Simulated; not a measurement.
The slab is Mo(110), 3x3 cell, 3 layers, lowest layer fixed; cell 9.4 x 8.1 Å at 55°; about 4 Å thick over the host's atoms, 9 atoms held. Method: PBE-D3(BJ) (plane waves to 420 eV, PAW). k mesh 4 x 4 x 1. The slab states were run without spin polarisation. No Hubbard U. Results hold for this slab, coverage and mesh. Energies are static: no zero-point or thermal part. Each state was relaxed from one prepared geometry.

One F2 a cell is brought to Mo(110). Relaxed result near the molecule:

| atom | x (Å) | y (Å) | z (Å) |
|---|---|---|---|
| Mo(0) | 4.695 | 6.719 | 5.351 |
| Mo(3) | 1.568 | 2.138 | 5.352 |
| Mo(6) | 3.132 | 4.426 | 5.370 |
| Mo(15) | 6.253 | 4.405 | 5.330 |
| Mo(24) | 0.011 | 4.451 | 5.330 |
| F(a0) | 4.713 | 5.244 | 6.880 |
| F(a1) | 1.547 | 3.611 | 6.882 |

Question: What is the energy change on arrival against the free F2 and the slab before, and how much of it is dispersion?

Answer: -7.82 eV (negative: bound); the D3 term gives -0.23 eV of it. Bonds to the surface: Mo(0)-F(a0) 2.12 Å, Mo(3)-F(a1) 2.12 Å, Mo(6)-F(a0) 2.33 Å, Mo(6)-F(a1) 2.34 Å, Mo(15)-F(a0) 2.34 Å, Mo(24)-F(a1) 2.34 Å. A bond of the molecule or of the site has already stretched, broken or formed on arrival.
